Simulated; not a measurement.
**Polytypes of HgSe**

Each stacking of close-packed layers was relaxed in full (another structure type may lie lower); h and c name layers with hexagonal and cubic neighbours, and n counts the layers along c. The k-point meshes leave errors of the order of half a meV per atom in these differences.

Levels used, each named beside its values: PBE (plane waves to 420 eV, PAW); HSE06 (plane waves to 420 eV, PAW). Geometries and values that name no level are of the first. Spin–orbit coupling is left out; with elements this heavy it can move edges by tenths of an eV. HSE06 ran on meshes of its own (6×6×1); its edges and gaps are taken over the mesh and over extra points off it, mostly where PBE has its edges.

```json
[
 {"polytype (h, c layers)": "(1) 8H (hcccccch)", "hexagonality (%)": "25", "space group": "P3m1", "a (Å)": "4.426", "c/(n a)": "0.8170", "E − E(3C), PBE (meV/atom)": "+1.5", "PBE gap (eV)": "–", "HSE06 gap (eV)": "–"},
 {"polytype (h, c layers)": "(2) 18R (hccchc)", "hexagonality (%)": "33", "space group": "R3m", "a (Å)": "4.426", "c/(n a)": "0.8172", "E − E(3C), PBE (meV/atom)": "+2.0", "PBE gap (eV)": "–", "HSE06 gap (eV)": "–"},
 {"polytype (h, c layers)": "(3) 18R (hcccch)", "hexagonality (%)": "33", "space group": "R3m", "a (Å)": "4.426", "c/(n a)": "0.8172", "E − E(3C), PBE (meV/atom)": "+2.0", "PBE gap (eV)": "–", "HSE06 gap (eV)": "–"},
 {"polytype (h, c layers)": "(4) 12R (hcch)", "hexagonality (%)": "50", "space group": "R3m", "a (Å)": "4.426", "c/(n a)": "0.8175", "E − E(3C), PBE (meV/atom)": "+2.9", "PBE gap (eV)": "0.00", "HSE06 gap (eV)": "–"},
 {"polytype (h, c layers)": "(5) 12R (hcch)", "hexagonality (%)": "50", "space group": "R3m", "a (Å)": "4.426", "c/(n a)": "0.8175", "E − E(3C), PBE (meV/atom)": "+2.9", "PBE gap (eV)": "0.00", "HSE06 gap (eV)": "–"},
 {"polytype (h, c layers)": "(6) 6H (hchhhc)", "hexagonality (%)": "67", "space group": "P3m1", "a (Å)": "4.426", "c/(n a)": "0.8179", "E − E(3C), PBE (meV/atom)": "___", "PBE gap (eV)": "0.00", "HSE06 gap (eV)": "0.00"}
]
```

Problem. What belongs in the gaps?

Solution. 
- (6) 6H (hchhhc), E − E(3C), PBE (meV/atom): +3.9
